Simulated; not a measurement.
Consider Mg2Si (space group Fm-3m, No. 225; a = 6.364 Å).

(Cell as relaxed with PBE.)

Levels (PAW, earlier PAW set): PBE (420 eV, scalar-relativistic without spin-orbit coupling); r2SCAN (500 eV, without spin-orbit coupling).

Each level relaxes its own structure.

```json
[
 {"base": "volume per atom", "PBE": "21.48 Å³", "r2SCAN": "21.23 Å³"},
 {"base": "lattice parameter a", "PBE": "6.364 Å", "r2SCAN": "6.340 Å"},
 {"base": "band gap", "PBE": "0.22 eV", "r2SCAN": "0.45 eV"}
]
```

It is then changed as follows: cell and atoms relaxed at a pressure of 75 GPa.

```json
[
 {"quantity": "band gap", "PBE": "zero", "r2SCAN": "zero"},
 {"quantity": "shortest interatomic distance", "PBE": "2.324 Å", "r2SCAN": "2.327 Å"}
]
```

PBE's shortest interatomic distance lies 0.003 Å below r2SCAN's (0.1 %); the two agree on the band gap. Neither level is exact; r2SCAN is the comparison here, not a measurement.

The mesh was chosen for an insulator and is coarse for the gapless case. Load acts through the strain it causes; cell and atoms are relaxed under it. Stability against distortions was not tested. No other phases were tried under pressure. The final runs are not spin-polarised. A zero or small gap of Mg2Si can be the functional's error rather than a property of the material.
